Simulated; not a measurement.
Start of a relaxation of (Zr,Sc)(O,F)O alloy cell ScZrFO3 (baddeleyite start), prepared with a machine-learned potential:

```xyz
24
Lattice="4.3210 0.0072 5.2724 -5.2297 5.2633 0.0190 -5.2242 -5.2578 0.0001" Properties=species:S:1:pos:R:3 pbc="T T T"
Sc    -4.3939     2.3978     3.6371
Zr    -4.2809    -2.7525     3.7934
Sc    -1.8611     2.8266     1.5205
Zr    -1.6733    -2.4250     1.6006
Zr     2.9421    -0.1084     4.1757
Sc    -2.1631    -0.2330     4.1853
Sc    -4.0647     0.1172     1.2076
Zr    -8.9854     0.2592     1.0076
O      1.6226    -1.3175     5.2454
O     -3.8797    -1.3402     5.2009
O     -2.3923     1.3766     0.0131
O     -7.5458     1.3415     0.1174
O     -2.8097     1.2701     2.7329
O     -2.8609    -3.9160     2.6934
O     -3.2244     4.0777     2.5519
O     -3.3987    -1.3408     2.6011
O     -5.1699     1.7917     1.7422
F     -5.2581    -3.5861     1.8917
F     -0.9870     3.4141     3.6074
O     -0.9193    -1.6775     3.3760
O     -5.7836    -0.9471     0.8573
F     -0.4081    -0.8318     0.8330
O     -5.6809     0.8450     4.5007
F     -0.4184     0.9107     4.4054
```

All values below come from PBE (plane waves to 420 eV, PAW). Scalar-relativistic, without spin–orbit coupling. Its k-point mesh 4×4×4, Fermi–Dirac width 0.01 eV.

Held fixed: nothing of the cell; free forces relaxed under 0.03 eV/Å.

### Question
What does it relax into, and how much energy is released?

### Answer
The energy falls by 0.060 eV, and the end has space group P1.

```xyz
24
Lattice="4.3117 0.0205 5.2270 -5.2373 5.2540 0.0475 -5.2340 -5.2508 0.0041" Properties=species:S:1:pos:R:3 pbc="T T T"
Sc    -4.4182     2.4028     3.6361
Zr    -4.3078    -2.7378     3.7695
Sc    -1.8554     2.8494     1.5025
Zr    -1.6960    -2.4300     1.5975
Zr     2.9377    -0.0840     4.1432
Sc    -2.1881    -0.2422     4.1491
Sc    -4.0602     0.1348     1.2176
Zr    -9.0095     0.2512     1.0238
O      1.6262    -1.2773     5.2120
O     -3.8831    -1.3182     5.1699
O     -2.3751     1.4003     0.0046
O     -7.6024     1.3533     0.1529
O     -2.8360     1.2487     2.7225
O     -2.8913    -3.9120     2.6825
O     -3.2248     4.0738     2.5600
O     -3.4176    -1.3521     2.5897
O     -5.2109     1.7932     1.7470
F     -5.2605    -3.5661     1.8781
F     -0.9924     3.4097     3.6271
O     -0.9446    -1.6793     3.3631
O     -5.7901    -0.9325     0.8924
F     -0.4054    -0.8395     0.8503
O     -5.7102     0.8460     4.4856
F     -0.3996     0.8923     4.3676
```
